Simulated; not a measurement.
These are PBE (plane waves to 420 eV, PAW) values and carry that method's errors.

Plane-averaged electrostatic potential energy along the normal, in eV from the Fermi level, for a constructed model of the (111) surface of germanium, (√3x√3)R30° In adatom at H3 (bottom of the slab: 3 H on 3 bottom sites):

```
z (Å)  V (eV)
-----  ------
3.89     4.36
4.17     4.36
4.44     4.36
4.72     4.36
5.00     4.36
5.28     4.36
5.56     4.36
5.83     4.35
6.11     4.35
6.39     4.34
6.67     4.32
6.94     4.28
7.22     4.18
7.50     3.95
7.78     3.38
8.06     2.20
8.33     2.21
8.61     2.25
8.89     0.42
9.17    -2.56
9.44    -5.24
9.72    -7.48
10.00   -8.90
10.28   -8.73
10.56   -7.02
10.83   -4.73
11.11   -2.04
11.39    0.72
11.67    2.03
11.94    1.84
12.22    0.02
12.50   -2.86
12.78   -5.47
13.06   -7.69
13.33   -9.03
13.61   -8.75
13.89   -6.95
14.17   -4.62
14.44   -1.87
14.72    0.87
15.00    2.11
15.28    1.88
15.56    0.05
15.83   -2.82
16.11   -5.44
16.39   -7.69
16.67   -9.03
16.94   -8.73
17.22   -6.88
17.50   -4.50
17.78   -1.70
18.06    1.07
18.33    2.32
18.61    2.16
18.89    0.43
19.17   -2.37
19.44   -4.89
19.72   -6.86
20.00   -8.26
20.28   -8.25
20.56   -6.87
20.83   -5.00
21.11   -2.70
21.39   -0.44
21.67    0.48
21.94    0.47
22.22    0.47
22.50    0.76
22.78    1.47
23.06    2.47
23.33    3.23
23.61    3.56
23.89    3.73
24.17    3.81
24.44    3.85
24.72    3.87
25.00    3.88
25.28    3.88
25.56    3.89
25.83    3.89
26.11    3.89
26.39    3.89
26.67    3.89
```

Set-up: 28 atoms, 13.7 Å thick at the start with caps and adatoms (thin: gaps and levels are the slab's own); mesh 5x5x1; 0.025 eV smearing; dipole correction on; 6 atoms held, the rest relaxed; start symmetry kept, larger cells not searched; no spin (no spin-polarised run to compare, though such a face may carry moments), no spin-orbit, no U. The slab shows no gap on its mesh. In PBE it lies 0.02 eV a 1x1 cell over the lowest computed structure of the same composition ((√3x√3)R30° In adatom at T4).

Task: The surface cell has an area of 43.10 Å². What dipole along the normal does the step between the two vacuum levels imply?

Result: the top vacuum level lies 0.47 eV below the bottom one; p = −ε₀ A ΔV (ε₀ = 0.005526 e/(V·Å)) gives 0.11 e·Å a cell.
